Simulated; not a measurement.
Some atoms of an NVE trajectory of CoSi2 (fluorite type), cell Co32Si64, with the crystal as the starting point [in the run: it stayed crystalline; mean temperature 1261 K (target 1200 K); density 4.74 g/cm³, volume +5 % from the start crystal's]; time step 2.0 fs, velocity Verlet. Calculation: PBE (plane waves, PAW). On the run's last frame a denser k-mesh moved the forces by 0.033 eV/Å rms, the static pressure by 0.01 GPa and the free energy by 3 meV/atom, which is about how far such values are converged.

```json
[
 {"atom": "Si6", "mass (u)": "28.085", "x y z (Å)": "3.83488 1.23415 1.35959", "v (Å/fs)": "0.001842 -0.009084 0.004508", "F (eV/Å)": "1.0352 -0.6946 0.6031"},
 {"atom": "Co10", "mass (u)": "58.933", "x y z (Å)": "0.16037 2.41050 3.06393", "v (Å/fs)": "-0.002858 0.004266 0.001408", "F (eV/Å)": "-1.2655 0.1418 -1.8257"},
 {"atom": "Si30", "mass (u)": "28.085", "x y z (Å)": "3.84126 6.72205 1.60983", "v (Å/fs)": "-0.006471 0.002917 -0.002329", "F (eV/Å)": "1.3584 -0.0020 -0.2832"},
 {"atom": "Si54", "mass (u)": "28.085", "x y z (Å)": "9.62148 1.37314 1.56687", "v (Å/fs)": "-0.000219 -0.001215 0.005656", "F (eV/Å)": "0.0157 -0.7447 -0.1550"},
 {"atom": "Si74", "mass (u)": "28.085", "x y z (Å)": "6.52629 6.72142 4.35622", "v (Å/fs)": "0.003327 0.006572 -0.006789", "F (eV/Å)": "1.1815 0.4938 -1.8922"},
 {"atom": "Si75", "mass (u)": "28.085", "x y z (Å)": "6.85229 6.53960 1.47088", "v (Å/fs)": "-0.006277 0.004406 -0.003783", "F (eV/Å)": "-0.3410 0.9820 0.5245"}
]
```

Question: Give their positions one step later.

Answer: x' = x + vΔt + FΔt²/(2m), with 1 eV/(Å·u) = 0.0096485 Å/fs².
```csv
atom,x' y' z' (Å)
Si6,3.83927 1.21550 1.36902
Co10,0.15424 2.41908 3.06614
Si30,3.82925 6.72788 1.60498
Si54,9.62105 1.37020 1.57808
Si74,6.53375 6.73491 4.34134
Si75,6.83950 6.54908 1.46368
```
